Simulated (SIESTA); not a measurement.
# Short convergence ladders for LiI (Fm-3m, 2 atoms in the cell)

```
CELL_PARAMETERS angstrom
      0.00000     3.02505     3.02505
      3.02505     0.00000     3.02505
      3.02505     3.02505     0.00000
ATOMIC_POSITIONS crystal
  Li 0.00000 0.00000 0.00000
  I  0.50000 0.50000 0.50000
```

Base method: GGA PBE, numerical atomic orbitals DZP, PseudoDojo PBE standard norm-conserving potentials (rewritten from UPF to PSML) (SIESTA 5.4.2).

Base settings: XC.functional = GGA; XC.authors = PBE; potentials = PseudoDojo PBE standard; PAO.BasisSize = DZP; PAO.EnergyShift = 0.01 Ry; MeshCutoff = 400 Ry; kgrid.MonkhorstPack = 7 7 7; OccupationFunction = FD; ElectronicTemperature = 580.23 K; PAO.Polarization.NonPerturbative = true.

Core times come from one kind of shared machine, to one figure; runs under 30 s give none.

**The force threshold of a relaxation**

On LiI (I4mm, 2 atoms in the cell): one atom moved by 0.15 angstrom.

In this ladder: MD.TypeOfRun = CG; MD.Steps = 40.

The mesh stays at the base's, so the ladder's end is converged at best in this setting alone.

Only quantities that move along the ladder and can be compared are tabulated.

| MD.MaxForceTol | free energy less the last step's (meV/atom) | largest force left (eV/Å) | relaxation steps |
|---|---|---|---|
| 0.2 eV/Ang | 3.49 | 0.1000 | 1 |
| 0.1 eV/Ang | 3.49 | 0.1000 | 1 |
| 0.05 eV/Ang | 0.00 | 0.0010 | 2 |
| 0.03 eV/Ang | 0.00 | 0.0010 | 2 |
| 0.02 eV/Ang | 0.00 | 0.0010 | 2 |
| 0.01 eV/Ang | 0.00 | 0.0010 | 2 |
| 0.005 eV/Ang | 0.00 | 0.0010 | 2 |
| 0.002 eV/Ang | 0.00 | 0.0010 | 2 |
| 0.001 eV/Ang | 0.00 | 0.0010 | 2 |

Coarsest MD.MaxForceTol that holds the largest force left within 0.02 eV/Å of the last step, with all finer ones: 0.05 eV/Ang; the step before is off by 0.099 eV/Å.

Coarsest MD.MaxForceTol that holds the free energy within 1 meV/atom of the last step, with all finer ones: 0.05 eV/Ang; the step before is off by 3.5 meV/atom.

Two neighbours can agree and both be off: 0.2 eV/Ang and 0.1 eV/Ang differ by 0.00 meV/atom in the free energy, yet lie about 3.5 meV/atom from the last step. Both stop at the starting geometry, whose forces already meet the threshold.

**The size of a vacancy's supercell**

On LiI (Fm-3m, 4 atoms in the cell), and larger cells.

Steps: 2 x 1 x 1 supercell, one I atom taken out, nothing relaxed; 2 x 2 x 1 supercell, one I atom taken out, nothing relaxed; and so on, with the mesh thinned in proportion. The cells are neutral and run without spin polarisation, though each vacancy leaves an odd electron, and no basis functions are kept on the empty site.

Only quantities that move along the ladder and can be compared are tabulated.

| atoms | energy of the cell with the vacancy less the whole one (holds the removed atom on the program's zero: only its change counts) (eV) | core time / last (rough) |
|---|---|---|
| 4 | 354.302 | – |
| 8 | 354.497 | – |
| 16 | 354.571 | 0.4 |
| 24 | 354.616 | 0.7 |
| 36 | 354.685 | 1 |

Smallest size that holds the energy of the cell with the vacancy less the whole one (holds the removed atom on the program's zero: only its change counts) within 0.1 eV: not settled: the last two steps still differ by 0.069 eV, over half the tolerance, so the ladder does not show it.

On the base run: the starting cell has typed, rounded lattice constants, without a prior relaxation at this level. Its lattice was rescaled by up to half a per cent. Values carry the incompleteness of an atom-centred basis.
